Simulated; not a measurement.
```yaml
crystal:
  lattice:
    - [0.43910, -5.11097, -4.52662]
    - [-0.40305, 5.14059, -4.57637]
    - [5.47839, -0.51855, 4.50579]
  atoms:
    - { symbol: Ru, position: [0.58520, 0.45504, 0.30613] }
    - { symbol: Ti, position: [0.24065, 0.62428, 0.07538] }
    - { symbol: Ti, position: [0.71337, 0.09838, 0.07360] }
    - { symbol: Ti, position: [0.35472, 0.23316, 0.82544] }
    - { symbol: Ti, position: [0.46232, 0.81835, 0.55740] }
    - { symbol: Ti, position: [0.00050, 0.36263, 0.56995] }
    - { symbol: Ti, position: [0.07251, 0.95281, 0.31061] }
    - { symbol: Ti, position: [0.81321, 0.69274, 0.78605] }
    - { symbol: Ti, position: [0.53221, 0.15416, 0.43589] }
    - { symbol: Ti, position: [0.15956, 0.28623, 0.19115] }
    - { symbol: Ru, position: [0.65727, 0.80142, 0.20085] }
    - { symbol: Ti, position: [0.26586, 0.88526, 0.89788] }
    - { symbol: Ru, position: [0.40517, 0.51965, 0.67767] }
    - { symbol: Ti, position: [0.90514, 0.02404, 0.67768] }
    - { symbol: Ru, position: [0.03308, 0.65638, 0.43843] }
    - { symbol: Ti, position: [0.79923, 0.43546, 0.97588] }
```

Calculation: PBE (plane waves to 420 eV, PAW). No spin–orbit coupling; the runs are not spin-polarised. Its k-point mesh 6×6×6, Fermi–Dirac width 0.05 eV.

Problem. Give the composition and order of this alloy cell, and its volume and bond lengths.

Solution. A 16-atom cell of (Ru,Ti) started in the hexagonal close-packed structure, site fractions Ru 0.250, Ti 0.750, short-range order -0.06 among the nearest mixed sites of the first mixed sublattice (0 is random, a negative value favours unlike neighbours), space group P1 at the end, its cell sheared by up to 7° against the end member's.
- volume per atom = 15.91 Å³
- Ti–Ti bonds (within 1.22 times the sum of covalent radii) = 2.964 Å on average, from 2.668 to 3.521 (62)
- Ru–Ti bonds (within 1.22 times the sum of covalent radii) = 2.877 Å on average, from 2.540 to 3.302 (44)
- Ru–Ru bonds (within 1.22 times the sum of covalent radii) = 2.999 Å on average, from 2.827 to 3.179 (6)
- check of the structure type = not passed: over a tenth of the atoms count other neighbours than the ideal type within 1.2 times their shortest bond (scaled by covalent radii), so no mixing enthalpy is given
